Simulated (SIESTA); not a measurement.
## SIESTA run on SrTe (Fm-3m, 2 atoms in the cell): self-consistent single point

Method: GGA PBE, numerical atomic orbitals DZP, PseudoDojo PBE standard norm-conserving potentials (rewritten from UPF to PSML) (SIESTA).

Input:

```
# files in the folder: Sr.psml Te.psml (PseudoDojo PBE standard)
SystemName  SrTe
SystemLabel SrTe

NumberOfAtoms                2
NumberOfSpecies              2
%block ChemicalSpeciesLabel
  1 38 Sr
  2 52 Te
%endblock ChemicalSpeciesLabel
LatticeConstant              4.717808 Ang
%block LatticeVectors
     0.000000000    0.707106775    0.707106775
     0.707106775    0.000000000    0.707106775
     0.707106775    0.707106775    0.000000000
%endblock LatticeVectors
AtomicCoordinatesFormat      Bohr
%block AtomicCoordinatesAndAtomicSpecies
     0.000000000    0.000000000    0.000000000  1
     6.304115013    6.304115013    6.304115013  2
%endblock AtomicCoordinatesAndAtomicSpecies

XC.functional                GGA
XC.authors                   PBE
PAO.BasisSize                DZP
PAO.EnergyShift              0.01 Ry
MeshCutoff                   300 Ry
%block kgrid.MonkhorstPack
    9   0   0  0.0
    0   9   0  0.0
    0   0   9  0.0
%endblock kgrid.MonkhorstPack
OccupationFunction           FD
ElectronicTemperature        10.0 meV

MaxSCFIterations             150
SCF.Mixer.Method             Pulay
SCF.Mixer.Weight             0.25
SCF.Mixer.History            8
SCF.DM.Tolerance             1.0E-05
Diag.ParallelOverK           true
WriteForces                  true
```

Output, abridged:

```
reinit: Reading from file input.fdf

reinit: System Name: SrTe
reinit: System Label: SrTe

coor:   Atomic-coordinates input format  =     Cartesian coordinates
coor:                                            (in Bohr units)

siesta: Atomic coordinates (Bohr) and species
siesta:      0.00000   0.00000   0.00000  1        1
siesta:      6.30412   6.30412   6.30412  2        2

siesta: System type = bulk

initatomlists: Number of atoms, orbitals, and projectors:      2    27    51

siesta: ******************** Simulation parameters ****************************
redata: Spin configuration                          = none
redata: Time-Reversal Symmetry                      = T
redata: Number of Atomic Species                    =        2
redata: Mesh Cutoff                                 =   300.0000 Ry
redata: Net charge of the system                    =     0.0000 |e|
redata: Min. number of SCF Iter                     =        0
redata: Max. number of SCF Iter                     =      150
redata: SCF convergence failure will abort job
redata: SCF mix quantity                            = Hamiltonian
redata: Mix DM or H after convergence               =   F
redata: Recompute H after scf cycle                 =   F
redata: Mix DM in first SCF step                    =   T
redata: No kicks to SCF
redata: DM Mixing Weight for Kicks                  =     0.5000
redata: Require Harris convergence for SCF          =   F
redata: Harris energy tolerance for SCF             =     0.000100 eV
redata: Require DM convergence for SCF              =   T
redata: DM tolerance for SCF                        =     0.000010
redata: Require EDM convergence for SCF             =   F
redata: EDM tolerance for SCF                       =     0.001000 eV
redata: Require H convergence for SCF               =   T
redata: Hamiltonian tolerance for SCF               =     0.001000 eV
redata: Require (free) Energy convergence for SCF   =   F
redata: (free) Energy tolerance for SCF             =     0.000100 eV
redata: Using DFT-D3 dispersion                     =   F
redata: Using Saved Data (generic)                  =   F
redata: Method of Calculation                       = Diagonalization
redata: Electronic Temperature                      =   116.0452 K
redata: Number of TDED substeps                     =        3
redata: Dynamics option                             = Single-point calculation
redata: Save all siesta data in one NC              =   F
redata: ***********************************************************************

%block SCF.Mixers
  Pulay
%endblock SCF.Mixers

%block SCF.Mixer.Pulay
  # Mixing method
  method pulay
  variant stable

  # Mixing options
  weight 0.2500
  weight.linear 0.2500
  history 8
%endblock SCF.Mixer.Pulay

DM_history_depth set to one: no extrapolation allowed by default for geometry relaxation
Size of DM history Fstack: 1
Total number of electrons:    26.000000
Total ionic charge:    26.000000

* ProcessorY, Blocksize:    1  28

* Orbital distribution balance (max,min):    27    27

 Kpoints in:          405 . Kpoints trimmed:          365

siesta: k-grid: Number of k-points = 365
siesta: k-points from Monkhorst-Pack grid
siesta: k-cutoff (effective) =    21.230 Ang
siesta: k-point supercell and displacements
siesta: k-grid:     9     0     0      0.000
siesta: k-grid:     0     9     0      0.000
siesta: k-grid:     0     0     9      0.000

diag: Algorithm                                     = D&C
diag: Parallel over k                               =   F
diag: Use parallel 2D distribution                  =   F
diag: Parallel block-size                           = 28
diag: Parallel distribution                         =     1 x     1
diag: Used triangular part                          = Lower
diag: Absolute tolerance                            =  0.100E-15
diag: Orthogonalization factor                      =  0.100E-05
diag: Memory factor                                 =  1.0000

superc: Internal auxiliary supercell:     7 x     7 x     7  =     343
superc: Number of atoms, orbitals, and projectors:    686   9261  17493

                        Single-point calculation

superc: Internal auxiliary supercell:     7 x     7 x     7  =     343
superc: Number of atoms, orbitals, and projectors:    686   9261  17493

outcell: Unit cell vectors (Ang):
        0.000000    3.335994    3.335994
        3.335994    0.000000    3.335994
        3.335994    3.335994    0.000000

outcell: Cell vector modules (Ang)   :    4.717808    4.717808    4.717808
outcell: Cell angles (23,13,12) (deg):     60.0000     60.0000     60.0000
outcell: Cell volume (Ang**3)        :     74.2516
new_DM -- step:     1
Initializing Density Matrix...

Attempting to read DM from file... Failed...
DM filled with atomic data:

InitMesh: MESH = 48 x 48 x 48 = 110592
InitMesh: Mesh cutoff (required, used) =   300.000   429.136 Ry

stepf: Fermi-Dirac step function

        iscf     Eharris(eV)        E_KS(eV)     FreeEng(eV)     dDmax    Ef(eV) dHmax(eV)
   scf:    1    -3783.796811    -3783.521853    -3783.521853  1.466300 -4.387885  2.698166
   scf:    2    -3783.664000    -3783.595579    -3783.595579  0.036200 -4.793388  1.777886
   scf:    3    -3783.683125    -3783.645237    -3783.645237  0.059547 -3.833625  0.409394
   scf:    4    -3783.648768    -3783.647253    -3783.647253  0.012270 -4.042828  0.039825
   scf:    5    -3783.645753    -3783.646556    -3783.646556  0.007898 -2.231767  0.231304
   scf:    6    -3783.647841    -3783.647280    -3783.647280  0.011861 -4.009862  0.008378
   scf:    7    -3783.647282    -3783.647281    -3783.647281  0.000368 -4.015887  0.000705
   scf:    8    -3783.647281    -3783.647281    -3783.647281  0.000028 -4.015523  0.000155
mix: Pulay -- inversion failed, > SVD [rank/size] 5 / 7
   scf:    9    -3783.647281    -3783.647281    -3783.647281  0.000010 -4.015386  0.000052
mix: Pulay -- inversion failed, > SVD [rank/size] 4 / 7
   scf:   10    -3783.647281    -3783.647281    -3783.647281  0.000002 -4.015421  0.000004

SCF Convergence by DM+H criterion
max |DM_out - DM_in|         :     0.0000020963
max |H_out - H_in|      (eV) :     0.0000036917
SCF cycle converged after 10 iterations

Using DM_out to compute the final energy and forces

siesta: E_KS(eV) =            -3783.6473

siesta: E_KS - E_eggbox =     -3783.6473

siesta: Atomic forces (eV/Ang):
     1    0.000000    0.000000    0.000000
     2   -0.000000   -0.000000   -0.000000
   Tot   -0.000000   -0.000000   -0.000000
   Max    0.000000
   Res    0.000000    sqrt( Sum f_i^2 / 3N )
   Max    0.000000    constrained

Stress tensor Voigt[x,y,z,yz,xz,xy] (kbar):      -22.25      -22.25      -22.25       -0.19       -0.19       -0.19
(Free)E + p*V (eV/cell)    -3782.6162
Target enthalpy (eV/cell)    -3783.6473

siesta: Program's energy decomposition (eV):
siesta: Ebs     =      -678.968827
siesta: Eions   =      4747.192571
siesta: Ena     =       704.740651
siesta: Ekin    =      1793.207362
siesta: Enl     =      -660.227631
siesta: Eso     =         0.000000
siesta: Edftu   =         0.000000
siesta: DEna    =        21.944940
siesta: DUscf   =         0.472230
siesta: DUext   =         0.000000
siesta: Ex      =      -842.229481
siesta: Ec      =       -54.362779
siesta: Exc     =      -896.592261
siesta: Eharris =     -3783.647281
siesta: Etot    =     -3783.647281
siesta: FreeEng =     -3783.647281

siesta: Stress tensor (static) (eV/Ang**3):
siesta:    -0.013886   -0.000116   -0.000116
siesta:    -0.000116   -0.013886   -0.000116
siesta:    -0.000116   -0.000116   -0.013886

siesta: Cell volume =         74.251593 Ang**3

siesta: Pressure (static):
siesta:                Solid            Molecule  Units
siesta:           0.00015124          0.00015124  Ry/Bohr**3
siesta:           0.01388617          0.01388617  eV/Ang**3
siesta:          22.24808973         22.24809173  kBar
```

The run converged in 10 iterations.

The starting cell has typed, rounded lattice constants, without a prior relaxation at this level. Its lattice was rescaled by a random factor within 2.5 % of one. Values carry the incompleteness of an atom-centred basis.
